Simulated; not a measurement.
Relaxation of cell and atoms of CdIn2S4 (Fd-3m, 14 atoms in the cell) at several settings

```yaml
crystal:
  lattice:
    - [0.00000, 5.46306, 5.46306]
    - [5.46306, 0.00000, 5.46306]
    - [5.46306, 5.46306, 0.00000]
  atoms:
    - { symbol: Cd, position: [0.00000, 0.00000, 0.00000] }
    - { symbol: Cd, position: [0.25000, 0.25000, 0.25000] }
    - { symbol: In, position: [0.62500, 0.62500, 0.12500] }
    - { symbol: In, position: [0.62500, 0.12500, 0.62500] }
    - { symbol: In, position: [0.62500, 0.62500, 0.62500] }
    - { symbol: In, position: [0.12500, 0.62500, 0.62500] }
    - { symbol: S, position: [0.38462, 0.38462, 0.84614] }
    - { symbol: S, position: [0.86538, 0.40386, 0.86538] }
    - { symbol: S, position: [0.38462, 0.38462, 0.38462] }
    - { symbol: S, position: [0.40386, 0.86538, 0.86538] }
    - { symbol: S, position: [0.38462, 0.84614, 0.38462] }
    - { symbol: S, position: [0.86538, 0.86538, 0.40386] }
    - { symbol: S, position: [0.84614, 0.38462, 0.38462] }
    - { symbol: S, position: [0.86538, 0.86538, 0.86538] }
```

Base: PBE, PAW files. Its settings: basis.ecutwfc = 420 eV; kpoints.mp_grid.grid = 5 5 5; hamiltonian.xc = pbe; hamiltonian.pseudopotentials = {kind: paw} (the program's default PAW files); scf.occupations.method = gaussian; scf.occupations.width = 0.05 eV. Starting volume 23.29 Å³ per atom.

Each line gives the change from the base single point and the result:

- hamiltonian.dispersion: default → d3bj; relax: default → cell and atoms [DFT, PBE-D3BJ, plane waves, PAW files]: pressure 0.00 GPa; largest force (vector length) 0.003 eV/Å; final cell a = 7.7008 Å, b = 7.7008 Å, c = 7.7008 Å, α = 60.00°, β = 60.00°, γ = 60.00°; final volume per atom 23.07 Å³; relaxation steps 4.
- relax: default → cell and atoms; relax.cell.p_target: default → 2 GPa: pressure 2.03 GPa; largest force (vector length) 0.005 eV/Å; final cell a = b = c = 7.714 Å, α = β = γ = 60.00°; final volume per atom 23.18 Å³; relaxation steps 4; free energy against the base single point 1.2 meV/atom.

The starting cell comes from a database of computed structures (which also holds hypothetical and non-ambient phases and stackings), without a prior relaxation at this level. The program's pressure includes its estimate of the finite-basis (Pulay) stress.

Left out of this page: 1 run of the series outside the window shown, repeating another row's setting, or not comparable.

Keys are those of the program.
